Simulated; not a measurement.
The (100) surface of rock-salt NbC in its 1x1 cell (cut with top plane C + Nb, bottom plane C + Nb), outermost plane spacing 2.24 Å in the ideal cut

All values below come from PBE (plane waves to 420 eV, PAW).

Model: 14-atom slab, C7Nb7, 13.5 Å thick at the start, 12x12x1 mesh, Fermi-Dirac 0.1 eV, dipole correction, all atoms relaxed; symmetry of the start imposed; no spin, no spin-orbit, no U.

The surface energy (mean of both faces) is 1.42 J/m² and the surface energy before relaxation comes out as 1.79 J/m². The work function of the top face is 3.72 eV. The energy released by relaxation comes out as 0.47 eV and the cost comes out as roughly 3 core-minutes.
